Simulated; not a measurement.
The starting structures come from a database of crystals and need not be the phases stable at ambient conditions.

Input:

```yaml
crystal:
  lattice:
    - [2.70994, 0.00000, 0.00000]
    - [0.00000, 2.70994, 0.00000]
    - [0.00000, 0.00000, 3.57832]
  atoms:
    - { symbol: Ni, position: [0.50000, 0.50000, 0.50000] }
    - { symbol: Pt, position: [0.00000, 0.00000, 0.00000] }
```

Space group of this cell: P4/mmm. The cell is taken as given; by PBEsol its mean pressure is -5.6 GPa.

Signs of the converged moments (0: under 0.4 μB), in the order of the atoms: + 0.

Level of theory: PBEsol (plane waves, PAW).

Varied: the period of the mesh of the couplings. Costs are rough processor-time ratios of whole runs on one shared host; the tightest setting serves as the reference and is not exact either. The collinear order is imposed.

```csv
setting,rough cost against the tightest,mean-field ordering temperature (K)
10×10×8,about 1/10,259
12×12×8,about 1/8,238
14×14×12,about 1/2,231
18×18×14,1,242
```

### Question
Which is the loosest setting from which on the mean-field ordering temperature stays within 7.3 K of the tightest one?

### Answer
Only the tightest, 18×18×14: the series has not settled, and the next looser one is off by 11 K.
